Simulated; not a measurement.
Bulk modulus B0 of tetragonal perovskite PbTiO₃ at several levels of theory

No measured value is used here. The cell's shape and the atoms are relaxed at each volume of the fit, so B0 includes the softening from the change of c/a.

```csv
level (code),value (GPa),cell (Å³/atom)
LDA,…,12.05
PBE+SOC,44.1,14.14
revPBE,41.1,14.75
rVV10,…,13.64
r²SCAN,41.7,13.24
r²SCAN+SOC,43.5,13.29
r²SCAN+rVV10,57.9,12.65
```

Some entries are withheld; supply them.


- LDA, value (GPa): 88.8
- rVV10, value (GPa): 37.5

Density-functional levels without +SOC have no spin–orbit coupling. PBE+SOC, revPBE: the cell is over a tenth larger than the published one: the level's own overestimate of the tetragonal stretch, with c at 4.80 and 4.96 Å against 4.06 Å in LDA, while a hardly changes. Each level is taken at its own relaxed cell. Cutoffs differ between the levels. The program's density-functional and Hartree–Fock values are scalar-relativistic unless marked +SOC, with PAW data made under PBE.
